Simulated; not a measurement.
Take CsI in the CsCl type structure (space group Pm-3m, No. 221; a = 4.667 Å) as the base. Axes: x, y, z lie along the cube axes.

The values are results of PBE (PAW, spin-orbit coupling left out), not measurements.

Before the change:

| Property | Value |
|---|---|
| Valley order | Γ 3.69 eV; M along ⟨110⟩ 4.26 eV |
| Pressure | 0.00 GPa |

Perturbation: biaxial strain +2.46 %, plane normal [111], relaxed out of plane (Cartesian); in-plane vectors clamped, the third vector and the atoms free.

Task: Estimate the effect on the valley order.

Result: The valley order (the lowest conduction-band minima on the path, energy above the VBM, named in the base's zone) becomes Γ 3.60 eV; M along [110] 4.26 eV (base: Γ 3.69 eV; M along ⟨110⟩ 4.26 eV).

Task: Predict the new pressure.

Result: The pressure (mean of the normal stresses, compression positive) goes from zero to -0.23 GPa.

Task: What does the calculation give for the out-of-plane strain after the change?

Result: The out-of-plane strain amounts to -1.93 %.

With I present, leaving out spin-orbit coupling can change the band edges. The levels and masses belong to the bands next to the band gap. Whether these cells are dynamically stable was not tested.
